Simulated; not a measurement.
Defect: interstitial Cu in rhombohedral GeTe, charge state +1. The step: several atoms move together, Cu the farthest; the atom moves 2.15 Å along (-0.26, -0.51, -0.10) of the unit cell; the moving atom starts with neighbours Ge at 2.44, Ge at 2.77, Ge at 3.01, Ge at 3.06; Te at 2.60, Te at 2.61, Te at 2.63 Å and ends with Ge at 2.40, Ge at 2.89, 2 Ge at 2.95; 3 Te at 2.58 Å. A PBE band (plane-wave PAW, one k-point at (0.125, 0.250, 0.250), 54 host sites, 74 SCF runs with any check of the saddle's order, static, no finite-size correction) gives a forward barrier of 0.17 eV. The program found a first-order saddle point. The charge state is imposed; whether it is stable for some Fermi level was not computed. Sites that were not tried may lie lower.

Single points at the band's start and saddle point can refine it. Rough cost of one point, in units of the band's mean SCF on the same machine:

| Level | Cost of one point |
|---|---|
| PBE, a 2×2×2 k-point mesh shifted by half a step along c | about 6 |
| r2SCAN at 500 eV, one k-point at (0.125, 0.250, 0.250) | about 3 |

Q: Which of these move the barrier by more than 0.1 eV, and how far does each move it?

A: Not one does. PBE, a 2×2×2 k-point mesh shifted by half a step along c: +0.05 eV; r2SCAN at 500 eV, one k-point at (0.125, 0.250, 0.250): -0.07 eV. Each functional is compared with PBE at the same k-points.

The program is an electronic-structure code.
